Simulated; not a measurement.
Starting structure for the (100) surface of alpha tin, 2x1 dimers with SH on every atom (bottom of the slab: dihydride, held).

```
CELL_PARAMETERS angstrom
      9.41436     0.00000     0.00000
      0.00000     4.70718     0.00000
      0.00000     0.00000    31.50000
ATOMIC_POSITIONS crystal
  Sn 0.25000 0.00000 0.29455
  Sn 0.75000 0.00000 0.29455
  Sn 0.25000 0.50000 0.34738
  Sn 0.75000 0.50000 0.34738
  Sn 0.00000 0.50000 0.40022
  Sn 0.50000 0.50000 0.40022
  Sn 0.00000 0.00000 0.45305
  Sn 0.50000 0.00000 0.45305
  Sn 0.25000 0.00000 0.50588
  Sn 0.75000 0.00000 0.50588
  Sn 0.25000 0.50000 0.55871
  Sn 0.75000 0.50000 0.55871
  Sn 0.00000 0.50000 0.61155
  Sn 0.50000 0.50000 0.61155
  Sn 0.09645 0.00000 0.65858
  Sn 0.40355 0.00000 0.65858
  H  0.39362 0.00000 0.25878
  H  0.10638 0.00000 0.25878
  H  0.89362 0.00000 0.25878
  H  0.60638 0.00000 0.25878
  S  0.01083 0.00000 0.73170
  H  0.14891 0.00000 0.74122
  S  0.48917 0.00000 0.73170
  H  0.62726 0.00000 0.74122
```

Computed with PBE (plane waves to 420 eV, PAW).

Model: 24-atom slab, 15.2 Å thick at the start with caps and adatoms, 3x6x1 mesh, Fermi-Dirac 0.025 eV, dipole correction, 8 atoms held, the rest relaxed; held to the start's symmetry, so lower structures may exist; no spin, no spin-orbit, no U. Held atoms (counted from 1): 1, 2, 3, 4, 17, 18, 19, 20.

**Question.** Which atoms move most when this structure relaxes, how far, and what energy is gained?

**Answer.** the energy falls by 0.45 eV; like top atoms buckled by 0.7 Å. It is one candidate, not shown to be the stable structure of the face. Moves over a fifth of the largest (Å, atoms counted from 1):

```tsv
atom	Δx	Δy	Δz
H24	-0.19	0.00	-0.46
H22	-0.19	0.00	0.20
S23	-0.23	0.00	0.03
Sn11	0.00	0.00	-0.18
S21	-0.11	0.00	-0.08
Sn9	0.01	0.00	-0.13
Sn13	0.11	0.00	-0.05
Sn14	-0.10	0.00	-0.04
```

Path of the relaxation:

```json
[
 {"step": "1", "E − E_final (eV)": "0.450", "largest force component (eV/Å)": "1.291"},
 {"step": "2", "E − E_final (eV)": "0.143", "largest force component (eV/Å)": "0.932"},
 {"step": "3", "E − E_final (eV)": "0.026", "largest force component (eV/Å)": "0.356"},
 {"step": "4", "E − E_final (eV)": "0.006", "largest force component (eV/Å)": "0.061"},
 {"step": "5", "E − E_final (eV)": "0.002", "largest force component (eV/Å)": "0.051"},
 {"step": "6", "E − E_final (eV)": "0.000", "largest force component (eV/Å)": "0.023"},
 {"step": "7", "E − E_final (eV)": "0.000", "largest force component (eV/Å)": "0.024"},
 {"step": "8", "E − E_final (eV)": "0.000", "largest force component (eV/Å)": "0.003"}
]
```
